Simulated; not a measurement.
Here is the system:

End structure of a constructed model of the (111)B surface of zinc-blende InP, from a spin-polarised start, P-terminated, 2x2 In adatom at T1 (bottom of the slab: 3 H on 4 bottom sites):

```xyz
36
Lattice="8.4287 0.0000 0.0000 -4.2144 7.2995 0.0000 0.0000 0.0000 32.0000" Properties=species:S:1:pos:R:3 pbc="T T T"
In     2.0517     1.2486     9.8905
In     6.3771     1.2486     9.8905
In     0.0000     4.8022     9.8905
In     4.2144     4.8663    10.5325
P      0.0000     2.4332    10.8895
P      4.2144     2.3609    10.8543
P     -2.0446     6.1190    10.8543
P      2.0446     6.1190    10.8543
In     0.0000     2.4332    13.4494
In     4.2144     2.4332    13.4494
In    -2.1072     6.0829    13.4494
In     2.1072     6.0829    13.4494
P      0.0000     0.0000    14.3096
P      4.2144     0.0000    14.3096
P     -2.1072     3.6497    14.3096
P      2.1072     3.6497    14.3096
In     0.0000    -0.0058    16.9028
In     4.2144     0.0000    16.8921
In    -2.1122     3.6526    16.9028
In     2.1122     3.6526    16.9028
P      2.1106     1.2146    17.7395
P      6.3181     1.2146    17.7395
P      0.0000     4.8703    17.7395
P      4.2144     4.8663    17.7707
In     2.1566     1.1881    20.3544
In     6.2721     1.1881    20.3544
In     0.0000     4.9233    20.3544
In     4.2144     4.8663    20.4023
P      0.0000     2.4332    21.1013
P      4.2144     2.4365    21.2332
P     -2.1101     6.0812    21.2332
P      2.1101     6.0812    21.2332
H      2.0981     1.2218     8.1525
H      6.3306     1.2218     8.1525
H      0.0000     4.8558     8.1525
In     0.0000     2.4332    23.7477
```

Model: 36-atom slab, 15.6 Å thick at the start with caps and adatoms, 3x3x1 mesh, Fermi-Dirac 0.025 eV, dipole correction, 8 atoms held, the rest relaxed; start symmetry kept, larger cells not searched; spin-polarised from one start with parallel moments (other orders not tried), ending with about 1.6 μB a cell, a value that depends on the mesh; orders that need a larger cell were not tried, no spin-orbit, no U. The slab shows no gap on its mesh. In PBE it lies 0.31 eV a 1x1 cell over the lowest computed structure of the same composition (2x2 In adatom at H3).

### Question
Estimate the work function of the top face that PBE returns for this input.

### Answer
4.64 eV
